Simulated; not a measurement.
## Al3Pd2: element substitutions

Take Al₃Pd₂ (space group P-3m1, No. 164; a cell from a computed database, its experimental status unchecked) as the base.

Al₃Pd₂ has the trigonal space group P-3m1 (No. 164), Pearson symbol hP5. Conventional cell: a = b = 4.210 Å, c = 5.140 Å, α = β = 90.00°, γ = 120.00°. Al1 on 1a is surrounded by 6 Pd at 2.559 Å and 6 Al at 3.038 Å. Al2 on 2d has 5 Pd at 2.517–2.637 Å and 3 Al at 2.853 Å and 3 Al at 3.038 Å. Pd on 2d is coordinated by 8 Al at 2.517–2.637 Å and 3 Pd at 2.910 Å. (Neighbours: up to the widest gap in distance over summed covalent radii, below 1.35, at either atom.)

Each row replaces one element on all its sites; cell and atoms are relaxed.

Level of theory: PBEsol (PAW; 420 eV plane waves; spin-orbit coupling left out).

```csv
variant,c/a ratio,lattice parameter a
base,1.221,4.210 Å
Pd → Pt,1.233,4.204 Å
Pd → Se,1.149,4.708 Å
Pd → Cu,1.218,4.096 Å
```

Stability against distortions was not tested. As relaxed here, Al3Se2 is a hypothetical phase, not in the database extracts checked. For Al3Pt2 and Al3Cu2 in this form, whether it has been made was not checked. The final runs are not spin-polarised. An odd electron count without spin: Al3Pt2, Al3Pd2, Al3Se2 and Al3Cu2.
